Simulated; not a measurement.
Starting structure for a constructed model of the (111) surface of silicon, (√3x√3)R30° B adatom at T4 (bottom of the slab: 3 F on 3 bottom sites).

```
CELL_PARAMETERS angstrom
      5.80181     3.34968     0.00000
     -5.80181     3.34968     0.00000
      0.00000     0.00000    29.50000
ATOMIC_POSITIONS crystal
  Si 0.00000 0.00000 0.33315
  Si 0.33333 0.66667 0.33315
  Si 0.66667 0.33333 0.33315
  Si 0.00000 0.66667 0.35991
  Si 0.33333 0.33333 0.35991
  Si 0.66667 0.00000 0.35991
  Si 0.00000 0.66667 0.44020
  Si 0.33333 0.33333 0.44020
  Si 0.66667 0.00000 0.44020
  Si 0.00000 0.33333 0.46697
  Si 0.33333 0.00000 0.46697
  Si 0.66667 0.66667 0.46697
  Si 0.00000 0.33333 0.54726
  Si 0.33333 0.00000 0.54726
  Si 0.66667 0.66667 0.54726
  Si 0.00000 0.00000 0.57402
  Si 0.33333 0.66667 0.57402
  Si 0.66667 0.33333 0.57402
  Si 0.00000 0.00000 0.65431
  Si 0.33333 0.66667 0.65431
  Si 0.66667 0.33333 0.65431
  Si 0.00000 0.66667 0.68107
  Si 0.33333 0.33333 0.68107
  Si 0.66667 0.00000 0.68107
  F  0.00000 0.00000 0.27620
  F  0.33333 0.66667 0.27620
  F  0.66667 0.33333 0.27620
  B  0.00000 0.00000 0.72380
```

Computed with PBE (plane waves to 420 eV, PAW).

Model: 28-atom slab, 13.2 Å thick at the start with caps and adatoms (thin: gaps and levels are the slab's own), 5x5x1 mesh, Fermi-Dirac 0.025 eV, dipole correction, 6 atoms held, the rest relaxed; held to the start's symmetry, so lower structures may exist; no spin, no spin-orbit, no U. Held atoms (counted from 1): 1, 2, 3, 4, 5, 6.

### Question
Which atoms move most when this structure relaxes, how far, and what energy is gained?

### Answer
the energy falls by 2.24 eV; 3 B–Si bonds formed. In PBE it is, or lies within 0.01 eV a 1x1 cell of, the lowest of the 2 structures of its composition computed so far; subsurface sites and larger cells were not tried. Moves over a fifth of the largest (Å, atoms counted from 1):

| atom | Δx | Δy | Δz |
|---|---|---|---|
| Si19 | 0.00 | 0.00 | -0.53 |
| B28 | 0.00 | 0.00 | -0.47 |
| Si16 | 0.00 | 0.00 | -0.41 |
| Si22 | -0.24 | 0.14 | 0.07 |
| Si23 | 0.00 | -0.28 | 0.07 |
| Si24 | 0.24 | 0.14 | 0.07 |
| Si20 | 0.00 | 0.00 | 0.25 |
| Si21 | 0.00 | 0.00 | 0.25 |
| Si17 | 0.00 | 0.00 | 0.16 |
| Si18 | 0.00 | 0.00 | 0.16 |

Path of the relaxation:

```
step  E − E_final (eV)  largest force component (eV/Å)
----  ----------------  ------------------------------
1                2.244                           2.702
2                1.059                           1.482
3                0.223                           0.725
4                0.010                           0.152
5                0.002                           0.168
6                0.000                           0.009
7                0.000                           0.009
```
